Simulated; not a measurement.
# PbI2, response to strain

The reference is PbI2 in the CdI2 type structure (space group P-3m1, No. 164).

```xyz
3
Lattice="4.5590 0.0000 0.0000 -2.2795 3.9482 0.0000 0.0000 0.0000 6.9727" Properties=species:S:1:pos:R:3 pbc="T T T"
Pb     0.0000     0.0000     0.0000
I      0.0000     2.6321     1.8892
I      2.2795     1.3161     5.0835
```

Cartesian axes are those of the cell as printed.

Strains are applied to the cell and any free atomic positions relax; under biaxial strain the out-of-plane vector relaxes too.

Method: PBE-D3(BJ), PAW, cutoff 420 eV, no spin-orbit coupling.

```csv
"biaxial strain, plane normal [001], relaxed out of plane (%)",out-of-plane strain (%)
-4.79,4.56
-4.7,?
-4.4,4.24
-0.34,0.25
0,0.00
```

Question: Fit ε⊥ = −νε + γε² (strains in %) to the rows shown and predict the withheld row.

Answer: Least squares on the printed values gives ν = 0.88 (the biaxial Poisson response) and γ = 0.017 (largest residual 0.05 %); this predicts 4.50 %, and the run gives 4.48 %, 0.02 lower.

Whether these cells are dynamically stable was not tested.
